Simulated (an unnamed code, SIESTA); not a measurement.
An unnamed-code input for a self-consistent single point of ScCl3 (R-3, 8 atoms in the cell) (DFT, PBEsol+U, plane waves, PAW files made with PBE):

Unnamed-code input:
```yaml
crystal:
  lattice:
    - [3.204360, 1.850038, 6.083690]
    - [-3.204360, 1.850038, 6.083690]
    - [0.000000, -3.700076, 6.083690]
  atoms:
    - { symbol: Sc, position: [0.333320, 0.333320, 0.333320] }
    - { symbol: Sc, position: [0.666680, 0.666680, 0.666680] }
    - { symbol: Cl, position: [0.718150, 0.437020, 0.077450] }
    - { symbol: Cl, position: [0.281850, 0.562980, 0.922550] }
    - { symbol: Cl, position: [0.077450, 0.718150, 0.437020] }
    - { symbol: Cl, position: [0.922550, 0.281850, 0.562980] }
    - { symbol: Cl, position: [0.437020, 0.077450, 0.718150] }
    - { symbol: Cl, position: [0.562980, 0.922550, 0.281850] }
kpoints:
  mp_grid: { grid: [4, 4, 4] }
hamiltonian:
  xc: pbesol
  pseudopotentials: { paw: { folder: ./paw }, kind: paw }
  hubbard:
    sites:
      - { species: Sc, l: d, u_eff: 5.0 }
    projectors: ortho-atomic
scf:
  occupations: { method: fermi_dirac, width: 0.02 }
output:
  forces: true
  eigenvalues: true
  stress: true
```

Question: Write the same calculation as an input for SIESTA.

Answer: This is the input that was run; spellings and numerical settings could be chosen otherwise.

```
# files in the folder: Sc.psml Cl.psml (PseudoDojo PBEsol standard)
SystemName  ScCl3
SystemLabel siesta

NumberOfAtoms                8
NumberOfSpecies              2
%block ChemicalSpeciesLabel
  1 21 Sc
  2 17 Cl
%endblock ChemicalSpeciesLabel
LatticeConstant              1.0 Ang
%block LatticeVectors
     3.204360000    1.850038000    6.083690000
    -3.204360000    1.850038000    6.083690000
     0.000000000   -3.700076000    6.083690000
%endblock LatticeVectors
AtomicCoordinatesFormat      Fractional
%block AtomicCoordinatesAndAtomicSpecies
     0.333320000    0.333320000    0.333320000  1
     0.666680000    0.666680000    0.666680000  1
     0.718150000    0.437020000    0.077450000  2
     0.281850000    0.562980000    0.922550000  2
     0.077450000    0.718150000    0.437020000  2
     0.922550000    0.281850000    0.562980000  2
     0.437020000    0.077450000    0.718150000  2
     0.562980000    0.922550000    0.281850000  2
%endblock AtomicCoordinatesAndAtomicSpecies

XC.functional                GGA
XC.authors                   PBEsol
PAO.BasisSize                DZP
PAO.EnergyShift              0.005 Ry
MeshCutoff                   350 Ry
%block kgrid.MonkhorstPack
    4   0   0  0.0
    0   4   0  0.0
    0   0   4  0.0
%endblock kgrid.MonkhorstPack
OccupationFunction           FD
ElectronicTemperature        232.09 K
DFTU.ProjectorGenerationMethod 2
DFTU.CutoffNorm              0.9
DFTU.FirstIteration          true
%block DFTU.proj
  Sc 1
  n=3 2
  5.00 0.00
  0.00 0.00
%endblock DFTU.proj

MaxSCFIterations             150
SCF.Mixer.Method             Pulay
SCF.Mixer.Weight             0.1
SCF.Mixer.History            6
SCF.DM.Tolerance             1.0E-04
Diag.ParallelOverK           true
WriteForces                  true
```

Basis settings and potentials, where a program has them, do not carry over. Neither do the Hubbard projectors: the unnamed-code input takes orthogonalized atomic orbitals, SIESTA its own localized ones, so the same U of 5 eV does not act in quite the same way. This input uses DFT, GGA PBEsol+U, numerical atomic orbitals DZP, PseudoDojo PBEsol standard norm-conserving potentials (rewritten from UPF to PSML).

The starting cell comes from a database of computed structures (which also holds hypothetical and non-ambient phases and stackings), without a prior relaxation at this level.
